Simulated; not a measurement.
Start from Ir in the fcc (Cu type) structure (space group Fm-3m, No. 225; a = 3.8708 Å). Axes: x, y, z lie along the cube axes.

Computed with PBE, scalar-relativistic without spin-orbit coupling.

For the base:

| Property | Value |
|---|---|
| Shortest interatomic distance | 2.737 Å |
| Pressure | 0.0 GPa |

Modification: a pure shear with ε_yz = ε_zy = 0.0039; the atoms relax in the strained cell.

Question: Predict the new energy relative to the base, shortest interatomic distance and pressure.

Answer: The energy grows by 0.7 meV/atom; the shortest interatomic distance shrinks by 0.011 Å to 2.726 Å; the pressure (mean of the normal stresses, compression positive) remains 0.0 GPa.

Without a gap, meshes like the base's 21×21×21 leave anisotropic stresses uncertain by several tenths of a GPa, and small strain energies with them. Stability against distortions was not tested. All final runs are without spin polarisation.
